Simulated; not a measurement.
Response to strain in InSb

The reference is InSb in the wurtzite structure (space group P6_3mc, No. 186; a = 4.680 Å, c = 7.700 Å; a cell from a computed database, its experimental status unchecked). Axes: x lies along a and z along c of the hexagonal cell.

Strains are applied to the cell and any free atomic positions relax; under biaxial strain the out-of-plane vector relaxes too.

Levels (PAW, earlier PAW set): PBE (420 eV, spin-orbit coupling left out); r2SCAN (500 eV, no SOC).

The base cell above is that of PBE; each level relaxes its own structures.

Notes on the quantities. pressure: mean of the normal stresses, compression positive.

```json
[
 {"case": "biaxial strain −4.51 %, plane normal [001], relaxed out of plane", "pressure, PBE": "2.9 GPa", "pressure, r2SCAN": "3.3 GPa"},
 {"case": "biaxial strain −4.22 %, plane normal [001], relaxed out of plane", "pressure, PBE": "2.6 GPa", "pressure, r2SCAN": "3.1 GPa"},
 {"case": "biaxial strain −4.20 %, plane normal [001], relaxed out of plane", "pressure, PBE": "2.6 GPa", "pressure, r2SCAN": "3.1 GPa"},
 {"case": "biaxial strain −2.14 %, plane normal [001], relaxed out of plane", "pressure, PBE": "1.3 GPa", "pressure, r2SCAN": "1.5 GPa"},
 {"case": "isotropic strain −3.94 %", "pressure, PBE": "5.9 GPa", "pressure, r2SCAN": "7.0 GPa"},
 {"case": "strain tensor (xx, yy, zz, yz, xz, xy) = (−1.00, −1.13, +0.34, −0.84, +0.43, −1.61) %", "pressure, PBE": "0.7 GPa", "pressure, r2SCAN": "0.8 GPa"},
 {"case": "strain tensor (xx, yy, zz, yz, xz, xy) = (−1.93, +0.27, −0.30, +1.38, −1.36, +1.35) %", "pressure, PBE": "0.8 GPa", "pressure, r2SCAN": "0.9 GPa"},
 {"case": "tensor shear ε_yz = −1.86 %", "pressure, PBE": "0.0 GPa", "pressure, r2SCAN": "0.0 GPa"},
 {"case": "strain tensor (xx, yy, zz, yz, xz, xy) = (−0.05, +1.24, −1.73, −0.32, +0.24, +0.12) %", "pressure, PBE": "0.2 GPa", "pressure, r2SCAN": "0.3 GPa"},
 {"case": "tensor shear ε_xy = −1.93 %", "pressure, PBE": "0.0 GPa", "pressure, r2SCAN": "0.0 GPa"}
]
```

The two levels differ by at most about 1.0 GPa. They put the cases in the same order.

Stability against distortions was not tested. The base started in Cmc2_1 and relaxed to P6_3mc at this level. All final runs are without spin polarisation. This is not the structure that InSb has at room temperature and ambient pressure.
